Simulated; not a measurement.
Start of a relaxation of Ga(Sb,N) alloy cell Ga4NSb3 (zinc blende start), prepared with a machine-learned potential:

```xyz
16
Lattice="-0.0370 5.7955 5.7753 5.7383 0.0000 5.7383 5.7753 5.7955 -0.0370" Properties=species:S:1:pos:R:3 pbc="T T T"
Ga     0.0000    -0.0796     0.0000
Ga     3.2111     2.6002    -0.3419
Ga     2.8691    -0.0797     2.8692
Ga     6.0802     2.6002     2.5272
Ga    -0.3419     2.6002     3.2111
Ga     2.8692     6.3324     2.8691
Ga     2.5272     2.6002     6.0803
Ga     5.7383     6.3324     5.7383
Sb     1.4346     1.5746     1.4346
Sb     4.2097     4.3252     1.5286
Sb     4.3037     1.5746     4.3037
Sb     7.0788     4.3252     4.3977
Sb     1.5286     4.3252     4.2097
N      4.3037     7.2994     4.3037
Sb     4.3977     4.3252     7.0789
N      7.1729     7.2994     7.1729
```

Calculation: PBE (plane waves to 420 eV, PAW). No spin–orbit coupling. Its k-point mesh 4×4×4, Fermi–Dirac width 0.01 eV.

Held fixed: nothing of the cell; free forces relaxed under 0.03 eV/Å.

### Question
What does it relax into, and how much energy is released?

### Answer
The energy falls by 0.307 eV, and the end has space group Amm2, which the start had and the run cannot lower.

```xyz
16
Lattice="-0.0286 5.7917 5.8555 5.8270 0.0000 5.8270 5.8555 5.7917 -0.0286" Properties=species:S:1:pos:R:3 pbc="T T T"
Ga     0.0000    -0.0920     0.0000
Ga     3.2339     2.6629    -0.3204
Ga     2.9135    -0.0920     2.9135
Ga     6.1473     2.6629     2.5931
Ga    -0.3204     2.6629     3.2339
Ga     2.9135     6.3171     2.9135
Ga     2.5931     2.6629     6.1473
Ga     5.8270     6.3171     5.8270
Sb     1.4567     1.5109     1.4567
Sb     4.3207     4.3017     1.5063
Sb     4.3702     1.5109     4.3702
Sb     7.2342     4.3017     4.4198
Sb     1.5063     4.3017     4.3207
N      4.3702     7.2933     4.3702
Sb     4.4198     4.3017     7.2342
N      7.2837     7.2933     7.2837
```
